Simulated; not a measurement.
Take BAsO4 (space group I-4, No. 82; a = 4.486 Å, c = 6.812 Å) as the base.

Structures relaxed with plane-wave PAW DFT at the r2SCAN level (unnamed code 500 eV), spin-orbit coupling left out.

Base:

Simulated powder pattern, Cu Kα1, λ = 1.54056 Å (kinematic, ideal powder, no thermal factors, no anomalous dispersion; the 8 strongest lines at most, above 2 %, up to 2θ = 90°):

```
2θ (°)  I/Imax (%)    hkl
------  ----------  -----
23.73          100  (101)
26.14          8.9  (002)
28.11           15  (110)
38.76           33  (112)
44.69           10  (103)
47.19           20  (121)
48.56          9.8  (202)
61.64           14  (213)
```

It is then changed as follows: a fraction x = 0.5 of the B sites is given to Al, ordered in a cell of 12 atoms (starting symmetry P1) and fully relaxed.

Starting cell:

```yaml
crystal:
  lattice:
    - [0.00000, -4.78460, 0.00000]
    - [-2.39230, -2.39230, 3.63291]
    - [-7.17690, -2.39230, -3.63291]
  atoms:
    - { symbol: Al, position: [0.12500, 0.12500, 0.62500] }
    - { symbol: B, position: [0.62500, 0.62500, 0.12500] }
    - { symbol: As, position: [0.00000, 0.00000, 0.00000] }
    - { symbol: As, position: [0.50000, 0.50000, 0.50000] }
    - { symbol: O, position: [0.86975, 0.72228, 0.98732] }
    - { symbol: O, position: [0.36975, 0.22228, 0.48732] }
    - { symbol: O, position: [0.22935, 0.06105, 0.79602] }
    - { symbol: O, position: [0.72935, 0.56105, 0.29602] }
    - { symbol: O, position: [0.76277, 0.38017, 0.64520] }
    - { symbol: O, position: [0.26277, 0.88017, 0.14520] }
    - { symbol: O, position: [0.13813, 0.83650, 0.57147] }
    - { symbol: O, position: [0.63813, 0.33650, 0.07147] }
```

Where do the lines fall after the change?


Simulated powder pattern, Cu Kα1, λ = 1.54056 Å (kinematic, ideal powder, no thermal factors, no anomalous dispersion; the 8 strongest lines at most, above 2 %, up to 2θ = 90°):

```
2θ (°)  d (Å)  I/Imax (%)       hkl
------  -----  ----------  --------
22.11   4.018          51     (002)
22.62   3.927         100     (101)
22.69   3.916          49     (011)
25.00   3.559          12  (0 1 -1)
26.58   3.351          11     (112)
36.41   2.466          16  (1 1 -2)
36.44   2.463          17     (103)
37.16   2.417          34     (121)
```

The indices refer to each structure's own conventional cell; one index is shown for lines that coincide. The space group is now P1 (No. 1).

These are small ordered cells, not random alloys; other orderings at the same x differ. Stability against distortions was not tested.
